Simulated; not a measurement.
A calculation on antifluorite K2O returned lattice constant a 6.478 Å, bulk modulus 27.0 GPa, cohesive energy 2.63 eV/atom.

For reference: lattice constant a 6.440 Å (measured, temperature not stated, not corrected to a static lattice; as tabulated in Syrotyuk et al. (2015), arXiv:1510.06546).

Which level of theory produced these numbers?
A) PBE
B) HSE06
C) PBEsol
D) PBE0

A, PBE

The others give: PBEsol 6.335 Å, 30.9 GPa, 2.82 eV/atom; PBE0 6.392 Å, 31.3 GPa, 2.44 eV/atom; HSE06 6.396 Å, 31.1 GPa, 2.44 eV/atom.

Unless a cell is named, each level is at its own relaxed cell (HSE06 21.80, PBE 22.65, PBE0 21.76, PBEsol 21.19 Å³/atom).

The program's density-functional and Hartree–Fock values are scalar-relativistic unless marked +SOC, with PAW data made under PBE.
